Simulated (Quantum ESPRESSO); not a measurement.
Quantum ESPRESSO run on NaI (P1, 2 atoms in the cell): self-consistent single point.

Method: PBE, SSSP 1.1.2 efficiency (PBE) pseudopotentials (plane waves; Quantum ESPRESSO 7.5).

```xyz
2
Lattice="0.0000 3.2187 3.2187 3.2187 0.0000 3.2187 3.2187 3.2187 0.0000" Properties=species:S:1:pos:R:3 pbc="T T T"
Na    -0.0192    -0.0031     0.0083
I      3.2379     3.2218     3.2103
```

Reference input (self-consistent single point, DFT, PBE, plane waves, SSSP 1.1.2 efficiency (PBE) pseudopotentials): ecutwfc = 40 Ry; ecutrho = 320 Ry; occupations = smearing; smearing = fermi-dirac; degauss = 0.00147 Ry; potentials = {Na: na_pbe_v1.5.uspp.F.UPF, I: I.pbe-n-kjpaw_psl.0.2.UPF}; K_POINTS = automatic 5 5 5 0 0 0; conv_thr = 1e-10 Ry; mixing_beta = 0.7. This run's input differs from it in these lines:

```diff
@@ -34,3 +34,3 @@
 K_POINTS automatic
-5 5 5  0 0 0
+4 4 4  0 0 0
```

The program printed (abridged):

```
     Self-consistent Calculation

     iteration #  1     ecut=    40.00 Ry     beta= 0.70

---- Real-time Memory Report at c_bands before calling an iterative solver
           127 MiB given to the printing process from OS
            38 MiB allocation reported by mallinfo(arena+hblkhd)
------------------

     Threshold (ethr) on eigenvalues was too large:
     Diagonalizing with lowered threshold

---- Real-time Memory Report at c_bands before calling an iterative solver
           140 MiB given to the printing process from OS
            73 MiB allocation reported by mallinfo(arena+hblkhd)
------------------

   [... lines left out ...]

---- Real-time Memory Report at c_bands before calling an iterative solver
           169 MiB given to the printing process from OS
            78 MiB allocation reported by mallinfo(arena+hblkhd)
------------------

     total energy              =    -474.44495813 Ry
     estimated scf accuracy    <          1.1E-10 Ry

     iteration #  8     ecut=    40.00 Ry     beta= 0.70

---- Real-time Memory Report at c_bands before calling an iterative solver
           170 MiB given to the printing process from OS
            78 MiB allocation reported by mallinfo(arena+hblkhd)
------------------
     End of self-consistent calculation

     the Fermi energy is     3.8343 ev

!    total energy              =    -474.44495813 Ry
     estimated scf accuracy    <          2.9E-11 Ry
     smearing contrib. (-TS)   =       0.00000000 Ry
     internal energy E=F+TS    =    -474.44495813 Ry

      -> PAW hartree energy AE =       9.86982090 Ry
      -> PAW hartree energy PS =      -9.93290412 Ry
      -> PAW xc energy AE      =    -360.99174391 Ry
      -> PAW xc energy PS      =      40.52686580 Ry
      -> total E_H with PAW    =      46.80218010 Ry
      -> total E_XC with PAW   =    -376.63757680 Ry

     convergence has been achieved in   8 iterations

     Forces acting on atoms (cartesian axes, Ry/au):

     atom    1 type  1   force =     0.00147085    0.00023593   -0.00063284
     atom    2 type  2   force =    -0.00147085   -0.00023593    0.00063284

     Total force =     0.002289     Total SCF correction =     0.000000

          total   stress  (Ry/bohr**3)                   (kbar)     P=        8.17
   0.00005680  -0.00000007   0.00000018            8.35       -0.01        0.03
  -0.00000007   0.00005479   0.00000003           -0.01        8.06        0.00
   0.00000018   0.00000003   0.00005513            0.03        0.00        8.11

   JOB DONE.
```

The run converged in 8 iterations. Against the reference run the free energy rises by 2.6 meV/atom, the pressure hardly changes (0.77 to 0.82 GPa), the largest force stays at 0.042 eV/Å and the gap on the mesh hardly changes (3.683 to 3.682 eV).

The starting cell comes from a database of computed structures (which also holds hypothetical and non-ambient phases and stackings), without a prior relaxation at this level. Its atoms were displaced at random from the sites of space group no. 225. Spin-orbit coupling is off.
